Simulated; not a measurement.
```
CELL_PARAMETERS angstrom
      4.67978     0.00000     0.00000
      0.00000     4.67978     0.00000
      0.00000     0.00000    45.07132
ATOMIC_POSITIONS crystal
  Cd 0.00000 0.00000 0.00152
  Se 0.50000 0.00000 0.03280
  Cd 0.50000 0.50000 0.06388
  Se 0.00000 0.50000 0.09473
  Cd 0.00000 0.00000 0.12552
  Se 0.50000 0.00000 0.15629
  Cd 0.50000 0.50000 0.18708
  Se 0.00000 0.50000 0.21790
  Cd 0.00000 0.00000 0.24876
  Se 0.50000 0.00000 0.27964
  Cd 0.50000 0.50000 0.31056
  Se 0.00000 0.50000 0.34148
  Cd 0.00000 0.00000 0.37244
  Se 0.50000 0.00000 0.40339
  Cd 0.50000 0.50000 0.43436
  Se 0.00000 0.50000 0.46533
  Cd 0.00000 0.00000 0.49630
  Se 0.50000 0.00000 0.52726
  Cd 0.50000 0.50000 0.55822
  Se 0.00000 0.50000 0.58917
  Cd 0.00000 0.00000 0.62010
  Se 0.50000 0.00000 0.65102
  Cd 0.50000 0.50000 0.68190
  Se 0.00000 0.50000 0.71276
  Cd 0.00000 0.00000 0.74357
  Se 0.50000 0.00000 0.77437
  Cd 0.50000 0.50000 0.80513
  Se 0.00000 0.50000 0.83592
  Cd 0.00000 0.00000 0.86677
  Se 0.50000 0.00000 0.89786
  Cd 0.50000 0.50000 0.92913
  Te 0.00000 0.50000 0.96533
```

Calculation: PBE (plane waves to 420 eV, PAW). No spin–orbit coupling; with elements this heavy it can move edges by tenths of an eV. Its k-point mesh 5×5×1, Fermi–Dirac width 0.01 eV.

### Question
This cell holds two materials in layers. Name them, and give its gap.

### Answer
A (001) superlattice of 15 double layers of CdSe and 1 of CdTe (both in the zinc blende type), in-plane lattice that of CdTe; the cell holds Cd16Se15Te1 (CdSe held in this type, which need not be the stable form).
```
Item                                                                                     Result
-----------------------------------------------------------------------  ----------------------
strain of bulk CdSe held on this lattice, in plane and along the normal  +6.81 %, then -10.14 %
PBE gap of the superlattice over the mesh and listed points off it                      0.16 eV
```
